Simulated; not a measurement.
The reference is PbTiO3 in the cubic perovskite structure (space group Pm-3m, No. 221).

```
CELL_PARAMETERS angstrom
      3.96644     0.00000     0.00000
      0.00000     3.96644     0.00000
      0.00000     0.00000     3.96644
ATOMIC_POSITIONS crystal
  Pb 0.00000 0.00000 0.00000
  Ti 0.50000 0.50000 0.50000
  O  0.00000 0.50000 0.50000
  O  0.50000 0.50000 0.00000
  O  0.50000 0.00000 0.50000
```

Cartesian axes are those of the cell as printed.

Method: Kohn–Sham DFT with the PBE functional, run with PAW and 420 eV plane waves, without spin-orbit coupling.

Strains are applied to the cell and any free atomic positions relax.

One change was made to it. Results:

```csv
quantity,base,after
band gap,1.66 eV,1.56 eV
energy relative to the base (free energy F),0 meV/atom,+5.4 meV/atom
```

Task: Which of these changes matches the shifts?
A. strain tensor (xx, yy, zz, yz, xz, xy) = (+0.41, −1.30, −0.29, +0.48, −1.05, +0.94) %
B. strain tensor (xx, yy, zz, yz, xz, xy) = (+0.83, −0.14, −0.16, +0.35, +1.19, −0.25) %
C. strain tensor (xx, yy, zz, yz, xz, xy) = (+2.79, −1.47, −0.72, +0.08, +0.62, +0.88) %

Result: A, strain tensor (xx, yy, zz, yz, xz, xy) = (+0.41, −1.30, −0.29, +0.48, −1.05, +0.94) %. For comparison, the energy relative to the base in the other runs: strain tensor (xx, yy, zz, yz, xz, xy) = (+2.79, −1.47, −0.72, +0.08, +0.62, +0.88) % gives +8.0 meV/atom; strain tensor (xx, yy, zz, yz, xz, xy) = (+0.83, −0.14, −0.16, +0.35, +1.19, −0.25) % gives +3.0 meV/atom.

With Pb present, leaving out spin-orbit coupling can change the band edges. No phonon test of stability was made. All final runs are without spin polarisation. Many cubic perovskites are stable only at high temperature; tilts and polar distortions were not tested. This is not the structure that PbTiO3 has at room temperature and ambient pressure.
